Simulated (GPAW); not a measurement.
**Short convergence ladders for Se (P3_121, 3 atoms in the cell)**

```xyz
3
Lattice="2.1916 -3.7959 0.0000 2.1916 3.7959 0.0000 0.0000 0.0000 4.9649" Properties=species:S:1:pos:R:3 pbc="T T T"
Se     0.4931     0.8541     3.3099
Se     3.3969     0.0000     0.0000
Se     0.4931    -0.8541     1.6549
```

Base method: LDA (Perdew-Wang 92), GPAW PAW datasets LDA (gpaw-data 1.0.1) (plane waves; GPAW).

Base settings: mode = pw; ecut = 600 eV; xc = LDA; kpts = 4 4 2; mesh shift (steps) = 0 0 0; occupations.name = fermi-dirac; occupations.width = 0.01 eV; nbands = -6; convergence.density = 1e-05 e/electron; convergence.energy = 1e-05 eV/electron.

The count of work is k-points × plane waves × bands × iterations; it is no time. Core times come from one kind of shared machine, to one figure; runs under 30 s give none.

**The force threshold of a relaxation**

On Se (C2, 3 atoms in the cell): one atom moved by 0.15 angstrom.

In this ladder: optimizer = BFGS.

The mesh stays at the base's, so the ladder's end is converged at best in this setting alone.

Only quantities that move along the ladder and can be compared are tabulated; the gap is left out on so coarse a mesh.

| fmax | free energy less the last step's (meV/atom) | largest force left (eV/Å) | relaxation steps |
|---|---|---|---|
| 0.2 eV/Å | 1.84 | 0.1530 | 3 |
| 0.1 eV/Å | 0.28 | 0.0906 | 6 |
| 0.05 eV/Å | 0.05 | 0.0381 | 7 |
| 0.03 eV/Å | 0.01 | 0.0178 | 8 |
| 0.02 eV/Å | 0.01 | 0.0178 | 8 |
| 0.01 eV/Å | 0.00 | 0.0079 | 10 |
| 0.005 eV/Å | 0.00 | 0.0028 | 11 |
| 0.002 eV/Å | 0.00 | 0.0011 | 12 |
| 0.001 eV/Å | 0.00 | 0.0006 | 13 |

Coarsest fmax that holds the largest force left within 0.02 eV/Å of the last step, with all finer ones: 0.03 eV/Å; the step before is off by 0.038 eV/Å.

Coarsest fmax that holds the free energy within 0.5 meV/atom of the last step, with all finer ones: 0.1 eV/Å; the step before is off by 1.8 meV/atom.

**The size of the supercell around a displaced atom**

On Se (P3_121, 6 atoms in the cell), and larger cells.

Steps: 2 x 1 x 1 supercell, one Se atom moved by 0.02 angstrom along z; 2 x 2 x 1 supercell, one Se atom moved by 0.02 angstrom along z; and so on, with the mesh thinned in proportion.

Only quantities that move along the ladder and can be compared are tabulated.

```csv
atoms,largest change of a force by the displacement (eV/Å),count of work / last,core time / last (rough)
6,0.1741,0.18,0.2
12,0.1724,0.44,0.4
24,0.1635,1.0,1
```

Smallest size that holds the largest change of a force by the displacement within 0.005 eV/Å: not settled: the last two steps still differ by 0.0089 eV/Å, over half the tolerance, so the ladder does not show it.

On the base run: the starting cell has typed, rounded lattice constants, without a prior relaxation at this level. Its lattice was rescaled by up to half a per cent.

Left out of this page: 1 run of the series outside the window shown, repeating another row's setting, or not comparable.
